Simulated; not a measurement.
Structures of equal composition on the (100) surface of germanium: 1 pair of surface atoms bonded, C on one of 2 surface atoms, Cl on every dangling bond; 1 pair of surface atoms bonded, C on one of 2 atoms under the surface, Cl on every dangling bond. The slabs share one bottom face, and each structure is named by its start. These are constructed structures in small cells; real faces may alloy, dewet or reconstruct in larger ones, and not all known structures of the face are among them. Slabs of about 17 Å, Fermi-Dirac smearing of 0.025 eV. Bottom of the slabs: built like the top, H on every dangling bond, free. Relaxed from the named starts with such symmetry as they have, on meshes of like density; energies extrapolated to zero smearing; no spin polarisation, no spin-orbit coupling, no U.

Level of theory: PBE (plane waves to 420 eV, PAW).

Q: Put the candidates in order of energy per 1x1 cell, lowest first, for PBE.

A: 1 pair of surface atoms bonded, C on one of 2 atoms under the surface, Cl on every dangling bond (0.000 eV (like top atoms buckled by 1.0 Å), a gap of only 0.03 eV on the mesh, about the smearing width), 1 pair of surface atoms bonded, C on one of 2 surface atoms, Cl on every dangling bond (0.279 eV)
